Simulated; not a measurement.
ZnS: biaxial strain −1.22 %, plane normal [001], relaxed out of plane

Take ZnS in the wurtzite structure (space group P6_3mc, No. 186; a = 3.845 Å, c = 6.306 Å) as the base. Axes: x lies along a and z along c of the hexagonal cell.

It is then changed as follows: biaxial strain −1.22 %, plane normal [001], relaxed out of plane (Cartesian); in-plane vectors clamped, the third vector and the atoms free.

All numbers come from DFT with PBE, PAW potentials and a 420 eV plane-wave cutoff, no SOC, earlier PAW set. k-mesh 10×10×5 (Γ-centred); smearing 0.05 eV (Fermi–Dirac).

The volume per atom drops by 0.351 Å³, from 20.19 Å³ to 19.83 Å³ and the space group stays P6_3mc (No. 186). The band gap grows by 0.02 eV (2.07 eV → 2.09 eV) and the gap character remains direct at Γ. The electron mass (principal values) becomes 0.15, 0.19, 0.19 mₑ (at Γ) (base: 0.16, 0.18, 0.18 mₑ (at Γ)) and the valence-band top at Γ (three highest levels, from the VBM) changes from 0.00, 0.00, -0.07 eV to 0.00, 0.00, -0.18 eV. The out-of-plane strain comes out as +0.70 % and the ratio −ε⊥/ε∥ is 0.58.

Masses are band curvatures over ±0.01 Å⁻¹ around the edge. Gaps are read on the SCF mesh and a high-symmetry path. Whether these cells are dynamically stable was not tested.
